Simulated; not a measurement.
Structures of equal composition on the (0001) surface of wurtzite GaN (Ga plane on top): 2x2 N adatom at H3; 2x2 N adatom at T1; 2x2 N adatom at T4. The slabs share one bottom face, and each structure is named by its start. These are constructed structures in small cells; real faces may alloy, dewet or reconstruct in larger ones, and not all known structures of the face are among them. Slabs of about 14 Å, Fermi-Dirac smearing of 0.025 eV. Bottom of the slabs: H caps. Relaxed from the named starts with such symmetry as they have, on meshes of like density; energies extrapolated to zero smearing; spin only where a row says so; no spin-orbit coupling, no U. Brackets mark spin-polarised runs, whose order is one that fits the cell. Where a second, spin-polarised start was run, the lower counts.

All values below come from PBE (plane waves to 420 eV, PAW).

Q: Put the candidates in order of energy per 1x1 cell, lowest first, for PBE.

A: 2x2 N adatom at H3 (0.000 eV, a narrow gap of 0.21 eV by band count), 2x2 N adatom at T4 (0.493 eV, gap 0.25 eV on the mesh), 2x2 N adatom at T1 (0.762 eV [spin, 0.9 μB a cell], no gap on the mesh)
